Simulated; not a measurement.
## B under a change: P = 1.5 GPa

Take B (space group Cmce, No. 64; a = 2.9254 Å, b = 5.3063 Å, c = 3.2489 Å) as the base. This is a hypothetical metallic cell, not boron's ordinary form, which is built of B₁₂ icosahedra and is a semiconductor.

Perturbation: a hydrostatic pressure of 1.5 GPa.

Method: plane-wave PAW DFT at the PBEsol level (unnamed code 420 eV), spin-orbit coupling left out. Γ-centred 13×13×10 mesh, Fermi–Dirac width 0.05 eV.

```tsv
quantity	base	changed	shift
density	2.85 g/cm³	2.86 g/cm³	+0.02 g/cm³
shortest interatomic distance	1.758 Å	1.755 Å	-0.003 Å
enthalpy H = E + PV relative to the base's energy	–	+0.06 eV/atom	–
band gap	zero	zero	–
```

Final structure:

```xyz
4
Lattice="1.4600 -2.6485 0.0000 1.4600 2.6485 0.0000 0.0000 0.0000 3.2428" Properties=species:S:1:pos:R:3 pbc="T T T"
B      1.4600     0.8274     1.9130
B      1.4600    -0.8274     1.3298
B      1.4600    -1.8211     2.9512
B      1.4600     1.8211     0.2916
```

Relaxations can't break the symmetry they start with, and stability was not tested.
